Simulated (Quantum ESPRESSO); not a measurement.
Quantum ESPRESSO run on a sheet of ZrS₂ (3 atoms in the cell): self-consistent single point.

Computed with PBE+U, GBRV 1.5 ultrasoft (PBE) pseudopotentials (plane waves; Quantum ESPRESSO).

```
CELL_PARAMETERS angstrom
      3.62499     0.00000     0.00000
     -1.81250     3.13933     0.00000
      0.00000     0.00000    16.94733
ATOMIC_POSITIONS crystal
  Zr 0.01014 0.00685 0.49973
  S  0.33864 0.67639 0.58918
  S  0.65122 0.31676 0.41109
```

Reference input (self-consistent single point, DFT, PBE, plane waves, GBRV 1.5 ultrasoft (PBE) pseudopotentials): ecutwfc = 40 Ry; ecutrho = 320 Ry; occupations = smearing; smearing = fd; degauss = 0.0073499 Ry; potentials = {Zr: zr_pbe_v1.uspp.F.UPF, S: s_pbe_v1.4.uspp.F.UPF}; K_POINTS = automatic 9 9 1 0 0 0; conv_thr = 1e-11 Ry; mixing_beta = 0.3. This run's input differs from it in these lines:

```diff
@@ -35,2 +35,4 @@
    0.0000000000     0.0000000000    16.9473320000
+HUBBARD {atomic}
+U Zr-4d 3
```

Output (repeated stretches shortened):

```
     Self-consistent Calculation

     iteration #  1     ecut=    40.00 Ry     beta= 0.30

     =================== HUBBARD OCCUPATIONS ===================
     ------------------------ ATOM    1 ------------------------
     Tr[ns(  1)] =   3.66718
     eigenvalues:
       0.252  0.272  0.278  0.506  0.525

     Number of occupied Hubbard levels =    3.6672

     negative rho (up, down):  6.195E-02 0.000E+00

     total energy              =    -147.34570328 Ry
     estimated scf accuracy    <       0.34291748 Ry

     iteration #  2     ecut=    40.00 Ry     beta= 0.30

     negative rho (up, down):  6.246E-02 0.000E+00

   [... lines left out ...]
     estimated scf accuracy    <       0.11304009 Ry

     iteration #  3     ecut=    40.00 Ry     beta= 0.30

     negative rho (up, down):  6.354E-02 0.000E+00

     total energy              =    -147.42790118 Ry
     estimated scf accuracy    <       0.02449890 Ry

   [... 12 blocks of this kind left out ...]

     iteration # 16     ecut=    40.00 Ry     beta= 0.30

     negative rho (up, down):  6.405E-02 0.000E+00

     total energy              =    -147.43572864 Ry
     estimated scf accuracy    <          1.1E-11 Ry

     iteration # 17     ecut=    40.00 Ry     beta= 0.30

     negative rho (up, down):  6.405E-02 0.000E+00
     End of self-consistent calculation

     =================== HUBBARD OCCUPATIONS ===================
     ------------------------ ATOM    1 ------------------------
     Tr[ns(  1)] =   4.49597
     eigenvalues:
       0.310  0.336  0.344  0.620  0.638

     Number of occupied Hubbard levels =    4.4960

     the Fermi energy is    -1.0402 ev

!    total energy              =    -147.43572864 Ry
     estimated scf accuracy    <          4.4E-13 Ry
     smearing contrib. (-TS)   =      -0.00002206 Ry
     internal energy E=F+TS    =    -147.43570658 Ry

     Hubbard energy            =       0.24902357 Ry

     convergence has been achieved in  17 iterations

     negative rho (up, down):  6.405E-02 0.000E+00

     Forces acting on atoms (cartesian axes, Ry/au):

   [... lines left out ...]
     Total force =     0.025185     Total SCF correction =     0.000001
   [... lines left out ...]

     negative rho (up, down):  6.405E-02 0.000E+00
          total   stress  (Ry/bohr**3)                   (kbar)     P=        6.10
   0.00009862   0.00000562  -0.00001866           14.51        0.83       -2.74
   0.00000562   0.00006900  -0.00004479            0.83       10.15       -6.59
  -0.00001866  -0.00004479  -0.00004314           -2.74       -6.59       -6.35

   JOB DONE.
```

The run converged in 17 iterations. Against the reference run the largest force goes from 0.484 to 0.425 eV/Å and the gap on the mesh goes from 0.897 to 1.229 eV.

The starting cell was generated: these elements placed on a structure prototype, without a prior relaxation; it need not be a known phase or ordering of this composition. Its atoms were displaced at random. Spin polarisation is off. The U value is a test value, put on the formally empty 4d shell of Zr⁴⁺.

Cost on one core of a shared machine: roughly 3 min.
